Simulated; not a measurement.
Rutile ZnF2 was calculated with rVV10 (PAW).

Settings: plane-wave cutoff 520 eV, 8×8×12 k mesh (along the axes of the cell as run), Fermi–Dirac smearing 0.01 eV, scalar-relativistic PAW data made under PBE.

Computed at the level's own relaxed cell.

Q: Estimate the lattice constant a, lattice parameter c, equilibrium volume per atom and pressure derivative B′ of the bulk modulus that the calculation returns.

A: 
lattice constant a: 4.764 Å
lattice parameter c: 3.186 Å
equilibrium volume per atom: 12.05 Å³/atom
pressure derivative B′ of the bulk modulus: 5.3

Measured, for comparison: lattice constant a 4.704 Å, lattice parameter c 3.134 Å (room temperature, no zero-point or thermal correction; as tabulated in Kurzydłowski et al. (2020), arXiv:1912.01850). Computed (rounded) less measured: lattice constant a +1.3 %, lattice parameter c +1.7 %.

Note: the bulk modulus comes from volumes at which shape and atoms were relaxed.

Computed values are for the static lattice.

Cost on a shared machine: very roughly 7 core-minutes.
